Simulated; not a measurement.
Input for MoTe2 on TaSe2 (TaSe2 trigonal-prismatic (1H); MoTe2 trigonal-prismatic (1H); facing Te atop Se, which symmetry holds and which is mostly a maximum against sliding; layers strained to one cell):

Input:
```yaml
crystal:
  lattice:
    - [3.437426026, 0.0, 0.0]
    - [-1.718713013, 2.976898262, 0.0]
    - [0.0, 0.0, 28.08]
  atoms:
    - { symbol: Se, position: [0.666666667, 0.333333333, 0.309334359] }
    - { symbol: Ta, position: [0.333333333, 0.666666667, 0.369341124] }
    - { symbol: Se, position: [0.666666667, 0.333333333, 0.42889989] }
    - { symbol: Te, position: [0.666666667, 0.333333333, 0.560533429] }
    - { symbol: Mo, position: [0.333333333, 0.666666667, 0.6261832] }
    - { symbol: Te, position: [0.666666667, 0.333333333, 0.691819098] }
  symmetry: { detect: true }
basis:
  ecutwfc: 500
  ecutrho_ratio: 4
  xc_grid: 4
kpoints:
  mp_grid: { grid: [15, 15, 1] }
hamiltonian:
  xc: r2scan
  dispersion: none
  pseudopotentials: { kind: paw }
scf:
  n_extra_bands: 20
  occupations: { method: fermi_dirac, width: 0.05 }
  convergence: { dr2_threshold: 0.000000001 }
output:
  eigenvalues: true
efield:
  axis: 3
  dipole_correction: true
```

The numbers are results of r2SCAN (plane waves to 500 eV, PAW), not measurements. No spin–orbit coupling; the runs are not spin-polarised. Its k-point mesh 15×15×1, Fermi–Dirac width 0.05 eV. A dipole correction is on.

Q: What does the end of the output print (band table and long remarks left out, numbers rounded to eight decimals)?

A: 
```
SCF converged after 20 iterations
an eigenvalue changed by more than its tolerance at an iteration that met the thresholds in force, so the SCF went on 2 times, its first undamped step at …
Free energy (F): -39861.289379 eV
Harris-Foulkes:  -39861.289379 eV  (|F-HF|=6.98e-10)
Internal energy: -39861.266554 eV  (E = F + TS)
E sigma→0 (E₀):  -39861.277966 eV
Entropy (-TS):   -0.022825 eV (-3.804 meV/atom)
Fermi energy:    3.100852 eV
Dipole field:    D = 0.026094 V/Å  (p = 0.041435 e·Å, saw-weighted, corrected)
Work function:   Φ+ = 4.8224 eV   Φ− = 5.5551 eV
Levels:          The Fermi level and band energies are counted from a zero that moves with the ramp; work functions are not
--- Per-component energies (eV) ---
  E_band       = -2302.832796
  E_kinetic    = 1410.069067
  E_local      = -101273.151384  (includes V_loc(G=0)·N_el)
  E_nonlocal   = -1653.375454
  E_hartree    = 50356.060702
  E_xc         = -811.917596
  E_vxc        = -915.819106  (∫ρ·V_xc dr)
  E_paw        = -24863.834791  (= ΣΔE_a)
  E_vpaw       = -635.057293  (= ΣTr[D̂ρ^β])
  E_aug_tail   = -0.000405  (compensation charges beyond the density's cutoff)
  E_vtau       = 52.276072  (kinetic-family band-sum trace: ∫τ·v_τ [+ j·A + Jᵃ·Aᵃ] dr)
  E_efield     = 0.000541  (sawtooth field / dipole correction)
  E_vefield    = 0.100067  (∫n·V_field dr)
  E_ewald      = 36978.820080
  E_core_change = -3.937314  (= ΣΔE_core)
  E_smearing   = -0.022825  (= −TS)
  E_closure    = 0.000000  (closes the sum)
  Σ components = -39861.289379   (vs F -39861.289379, Δ=0.00e0)
```

Cost: roughly 3 core-minutes.
